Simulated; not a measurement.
**P in the black-P type structure (space group Cmce, No. 64; layered, stacked along the Cartesian y axis)**

```xyz
4
Lattice="1.6752 -4.9488 0.0000 1.6752 4.9488 0.0000 0.0000 0.0000 3.8259" Properties=species:S:1:pos:R:3 pbc="T T T"
P      1.6752    -3.8482     0.2172
P      1.6752     3.8482     3.6087
P      1.6752     1.1006     1.6957
P      1.6752    -1.1006     2.1302
```

Level of theory: PBEsol-D3(BJ)/PAW, no spin-orbit coupling, earlier PAW set. k-mesh 15×15×12 (Γ-centred); smearing 0.05 eV (Fermi–Dirac).

- Volume per atom: 15.86 Å³
- Density: 3.24 g/cm³
- Band gap: zero
- Total energy: -740.371 eV/atom (σ→0; compares only within this code and set-up)

The cell was relaxed at this level and shrank strongly, from 18.99 Å³ per atom at the start. The zero gap belongs to this compressed cell: real black phosphorus is less dense and a narrow-gap semiconductor. Stability against distortions was not tested.
